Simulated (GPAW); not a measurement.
# Input and output of a self-consistent single point for a (110) slab of ZnAu (cut from a parent of space group no. 221; 6 atoms in the cell) (GPAW)

Method of the run: PBE, GPAW PAW datasets PBE (gpaw-data 1.0.1) (plane waves; GPAW).

This input was run:

```python
from ase import Atoms
from ase.units import GPa
from gpaw import GPAW

atoms = Atoms(['Zn', 'Zn', 'Zn', 'Au', 'Au', 'Au'],
              cell=[[3.219666, 0.000000, 0.000000],
                    [0.000000, 4.553295, 0.000000],
                    [0.000000, 0.000000, 20.454800]],
              scaled_positions=[[0.500000, 0.250000, 0.391106],
                                [0.500000, 0.750000, 0.500000],
                                [0.500000, 0.250000, 0.608894],
                                [0.000000, 0.750000, 0.391106],
                                [0.000000, 0.250000, 0.500000],
                                [0.000000, 0.750000, 0.608894]],
              pbc=True)

calc = GPAW(mode={'name': 'pw', 'ecut': 850},
            xc='PBE',
            kpts={'size': (12, 9, 1), 'gamma': True},
            occupations={'name': 'marzari-vanderbilt', 'width': 0.1},
            nbands=-10,
            convergence={'density': 1e-05, 'energy': 1e-05},
            symmetry={'symmorphic': False, 'tolerance': 0.0005},
            maxiter=150)

atoms.calc = calc

energy = atoms.get_potential_energy()
print('Energy (eV):', round(energy, 6))
forces = atoms.get_forces()
print('Forces (eV/Ang):')
print(forces.round(5))
stress = atoms.get_stress()
print('Stress (GPa, Voigt):', (stress / GPa).round(4))
```

Output (repeated stretches shortened):

```
Input parameters:
  convergence: {density: 1e-05,
                energy: 1e-05}
  kpts: {gamma: True,
         size: (12, 9, 1)}
  maxiter: 150
  mode: {ecut: 850,
         name: pw}
  nbands: -10
  occupations: {name: marzari-vanderbilt,
                width: 0.1}
  symmetry: {symmorphic: False,
             tolerance: 0.0005}
  xc: PBE

species:
  Zn:
    name: Zinc
    Z: 30.0
    valence: 12
    core: 18
    charge: 0.0
    file: Zn.PBE.gz

    # Using partial waves for Zn as LCAO basis

  Au:
    name: Gold
    Z: 79.0
    valence: 11
    core: 68
    charge: 0.0
    file: Au.PBE.gz

    # Using partial waves for Au as LCAO basis

Reference energy: -1696378.793287  # eV

Spin-paired calculation

Convergence criteria:
 Maximum [total energy] change in last 3 cyles: 1e-05 eV / valence electron
 Maximum integral of absolute [dens]ity change: 1e-05 electrons / valence electron
 Maximum integral of absolute [eigenst]ate change: 4e-08 eV^2 / valence electron
 Maximum number of scf [iter]ations: 150

Symmetries present (total): 8
Symmetries with fractional translations: 4
108 k-points: 12 x 9 x 1 Monkhorst-Pack grid + [1/24,0.000000,0.000000]
35 k-points in the irreducible part of the Brillouin zone
       k-points in crystal coordinates                weights
   0:    -0.00000000    0.00000000    0.00000000          1/108
   1:    -0.00000000    0.11111111    0.00000000          2/108
   2:    -0.00000000    0.22222222    0.00000000          2/108
   [... 7 lines left out ...]
          ...
  34:     0.50000000    0.44444444    0.00000000          2/108

Wave functions: Plane wave expansion
  Cutoff energy: 850.000 eV
  Number of coefficients (min, max): 16816, 16918
  Pulay-stress correction: 0.000000 eV/Ang^3 (de/decut=0.000000)

Occupation numbers: Marzari-Vanderbilt:
  width: 0.1000  # eV

Eigensolver

Densities:
  Coarse grid: 24*32*140 grid
  Fine grid: 48*64*280 grid
  Total Charge: 0.000000

Density mixing:
  Method: separate
  Backend: pulay
  Linear mixing parameter: 0.05
  old densities: 5
  Damping of long wavelength oscillations: 50

Hamiltonian:
  XC and Coulomb potentials evaluated on a 48*64*280 grid
  External potential:
    NoExternalPotential

XC parameters: PBE with 2 nearest neighbor stencil

Number of atoms: 6
Number of atomic orbitals: 54
Number of bands in calculation: 44
Number of valence electrons: 69
Bands to converge: occupied

Density initialized from atomic densities
  44 bands from LCAO basis set

Atomic positions and initial magnetic moments

Positions:
   0 Zn     1.609833    1.138324    7.999995    ( 0.0000,  0.0000,  0.0000)
   1 Zn     1.609833    3.414971   10.227400    ( 0.0000,  0.0000,  0.0000)
   2 Zn     1.609833    1.138324   12.454805    ( 0.0000,  0.0000,  0.0000)
   3 Au     0.000000    3.414971    7.999995    ( 0.0000,  0.0000,  0.0000)
   4 Au     0.000000    1.138324   10.227400    ( 0.0000,  0.0000,  0.0000)
   5 Au     0.000000    3.414971   12.454805    ( 0.0000,  0.0000,  0.0000)

Unit cell:
           periodic     x           y           z      points  spacing
  1. axis:    yes    3.219666    0.000000    0.000000    24     0.1342
  2. axis:    yes    0.000000    4.553295    0.000000    32     0.1423
  3. axis:    yes    0.000000    0.000000   20.454800   140     0.1461

  Lengths:   3.219666   4.553295  20.454800
  Angles:   90.000000  90.000000  90.000000

Effective grid spacing dv^(1/3) = 0.1408

     iter     time        total  log10-change:
                         energy   eigst   dens
iter:   1 --:--:--   -13.831556
iter:   2 --:--:--   -13.891222   -0.40  -1.38
iter:   3 --:--:--   -13.240691   -1.35  -1.39
iter:   4 --:--:--   -13.334276   -1.30  -1.56
iter:   5 --:--:--   -13.627354   -1.66  -1.80
iter:   6 --:--:--   -13.081033   -1.71  -1.74
   [... 2 lines left out ...]
iter:   9 --:--:--   -13.041514   -3.35  -2.60
iter:  10 --:--:--   -13.040523   -3.65  -2.87
iter:  11 --:--:--   -13.039887   -4.49  -3.13
iter:  12 --:--:--   -13.038470   -3.93  -3.21
iter:  13 --:--:--   -13.038457   -4.95  -3.57
iter:  14 --:--:--   -13.038447c  -5.55  -3.61
iter:  15 --:--:--   -13.038441c  -5.73  -3.69
iter:  16 --:--:--   -13.038440c  -6.09  -3.78
iter:  17 --:--:--   -13.038445c  -6.00  -3.85
iter:  18 --:--:--   -13.038431c  -6.20  -4.08
iter:  19 --:--:--   -13.038431c  -6.96  -4.26
iter:  20 --:--:--   -13.038430c  -7.04  -4.29
iter:  21 --:--:--   -13.038430c  -7.16  -4.48
iter:  22 --:--:--   -13.038429c  -7.59c -4.56
iter:  23 --:--:--   -13.038429c  -7.25  -4.63
iter:  24 --:--:--   -13.038429c  -7.92c -4.83
iter:  25 --:--:--   -13.038429c  -8.73c -5.05c

Converged after 25 iterations.

Dipole moment: (-0.000000, 0.254471, -0.000000) |e|*Ang

Energy contributions relative to reference atoms: (reference = -1696378.793287)

Kinetic:        -43.665691
Potential:      +39.475184
External:        +0.000000
XC:              -9.339196
Entropy (-ST):   +0.001863
Local:           +0.489411
SIC:             +0.000000
--------------------------
Free energy:    -13.038429
Extrapolated:   -13.038429

Showing only first 2 kpts
 Kpt  Band  Eigenvalues  Occupancy
  0    32     -2.79593    2.00000
  0    33     -1.01511    2.00000
  0    34     -0.74996    2.00681
  0    35      1.27461    0.00000

  1    32     -2.68531    2.00000
  1    33     -1.80750    2.00000
  1    34     -0.56923    2.05146
  1    35      0.04793    0.00000

Fermi level: -0.46958

No gap
No difference between direct/indirect transitions
Energy (eV): -13.038429

Forces in eV/Ang:
  0 Zn    0.00000    0.00000   -0.16516
  1 Zn    0.00000    0.00000    0.00000
  2 Zn    0.00000    0.00000    0.16516
  3 Au    0.00000    0.00000   -0.00885
  4 Au    0.00000    0.00000    0.00000
  5 Au    0.00000    0.00000    0.00885

Stress tensor:
     0.015577     0.000000     0.000000
     0.000000     0.017050     0.000000
     0.000000     0.000000    -0.002368
Stress (GPa, Voigt): [ 2.4958  2.7317 -0.3795  0.      0.      0.    ]
```

The run converged in 25 iterations. GPAW prints stress with tension positive.

The starting cell comes from a database of computed structures (which also holds hypothetical and non-ambient phases and stackings), without a prior relaxation at this level. The slab is cut from that crystal, and its faces are unrelaxed. Its lattice was rescaled in the plane by a random factor within 2.5 % of one. Spin-orbit coupling is off.

Cost on one core of a shared machine: roughly 20 min.
